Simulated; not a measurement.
## Mo on a Au site (middle of the slab) in a 3x3 cell of the 1x1 (111) surface of fcc Au (the real clean face reconstructs)

Computed with PBE (plane waves to 420 eV, PAW).

Model: 36-atom slab, 7.2 Å thick at the start (thin: gaps and levels are the slab's own), 4x4x1 mesh, Fermi-Dirac 0.1 eV, dipole correction, 9 atoms held, the rest relaxed; start symmetry kept, larger cells not searched; no spin, no spin-orbit, no U.

```json
{
  "formation energy against fcc Au, bcc Mo": "1.68 eV",
  "work_function_of_the_top_face": "5.12 eV",
  "change_of_the_work_function": "-0.005 eV",
  "change_of_the_step_from_the_bottom_to_the_top_vacuum_level_against_the_clean_slab": "0.026 eV",
  "energy_released_by_relaxation": "0.10 eV",
  "largest_move_of_any_atom (the Mo atom)": "0.11 Å"
}
```
